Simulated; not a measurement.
Base system: BeSe in the zinc blende structure (space group F-43m, No. 216; a = 5.1288 Å). Axes: x, y, z lie along the cube axes.

It is then changed as follows: biaxial strain −2.04 %, plane normal [110], relaxed out of plane (Cartesian); in-plane vectors clamped, the third vector and the atoms free.

Levels (PAW, earlier PAW set): PBEsol (420 eV, without spin-orbit coupling); PBEsol+SOC (420 eV, with spin-orbit coupling).

The geometry is relaxed with PBEsol.

```
Quantity                                     Result
----------------------------  ---------------------
PBEsol valence-band top at Γ  0.00, -0.06, -0.27 eV
PBEsol band gap                             2.18 eV
PBEsol smallest direct gap                  4.27 eV
```

**Question.** How does going to PBEsol+SOC change the valence-band top at Γ, band gap and smallest direct gap?

**Answer.** The valence-band top at Γ (three highest Kramers pairs, from the VBM) becomes 0.00, -0.14, -0.57 eV (PBEsol: 0.00, -0.06, -0.27 eV); the band gap decreases by 0.12 eV (2.18 eV → 2.06 eV); the smallest direct gap decreases by 0.12 eV to 4.15 eV.

Single points use the geometry relaxed with PBEsol. Differences between runs with and without spin-orbit coupling are approximate. No phonon test of stability was made.
